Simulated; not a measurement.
Where the default PAW files enter, the runs use the earlier of the program's two default sets.

Given:

```xyz
12
Lattice="5.0942 0.0000 0.0000 0.0000 5.1506 0.0000 0.8762 0.0000 5.2030" Properties=species:S:1:pos:R:3 pbc="T T T"
Hf     4.3077     2.7913     3.6832
Hf     1.6626     2.3593     1.5197
Hf     2.1007     0.2160     4.1212
Hf     3.8696     4.9346     1.0817
O      3.6694     1.3261     5.0915
O      2.3010     3.8245     0.1114
O      2.7390     3.9015     2.7129
O      3.2313     1.2492     2.4900
O      5.0493     3.4470     1.8015
O      0.9210     1.7036     3.4014
O      0.4829     0.8717     0.8000
O      5.4874     4.2789     4.4030
```

Space group of this cell: P2_1/c. The cell is taken as given; by r2SCAN its mean pressure is 3.9 GPa.

All values below come from r2SCAN (plane waves, PAW).

The current runs along the normal of the first two printed vectors; no spin-orbit coupling. Scaled by the factor s: both lengths across the current (ions clamped). Meshes 6×6×6 and 6×6 across the current in all rows.

| s | mean pressure (GPa) | slowest mid-gap decay constant κ (1/Å) |
|---|---|---|
| 0.98 | 16.0 | ? |
| 1.00 | 3.9 | 0.436 |
| 1.02 | -6.2 | 0.422 |

Problem. Take the slope of the slowest mid-gap decay constant κ against ln s from the two given rows, extrapolate to s = 0.98, and say what the run there gives.

Solution. Slope = (0.422 − 0.436) / ln 1.02 ≈ -0.7 1/Å. The line gives 0.436 + (-0.7) × ln 0.98 ≈ 0.45 1/Å. The run gives 0.451 1/Å, on the line within the rounding of the rows.
